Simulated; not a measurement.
Take InSb in the zinc blende structure (space group F-43m, No. 216; a = 6.556 Å) as the base.

The change: full substitution In → Ga; the structure is relaxed again.

Levels (PAW): r2SCAN (500 eV, spin-orbit coupling left out); HSE06+SOC (420 eV, spin-orbit coupling included).

The geometry is relaxed with r2SCAN.

```
Item                                        Value
----------------------------  -------------------
r2SCAN valence-band top at Γ  0.00, 0.00, 0.00 eV
r2SCAN band gap                           0.41 eV
```

With HSE06+SOC at the same geometry, the valence-band top at Γ (three highest Kramers pairs, from the VBM) changes from 0.00, 0.00, 0.00 eV to 0.00, 0.00, -0.78 eV; the band gap increases by 0.11 eV to 0.52 eV. The threefold valence maximum splits by Δso ≈ 0.78 eV.

Single points use the geometry relaxed with r2SCAN. The spin-orbit shifts are approximate. With Sb present, leaving out spin-orbit coupling can change the band edges. Stability against distortions was not tested. The runs without spin-orbit coupling are not spin-polarised. A zero or small gap of InSb can be the functional's error rather than a property of the material.
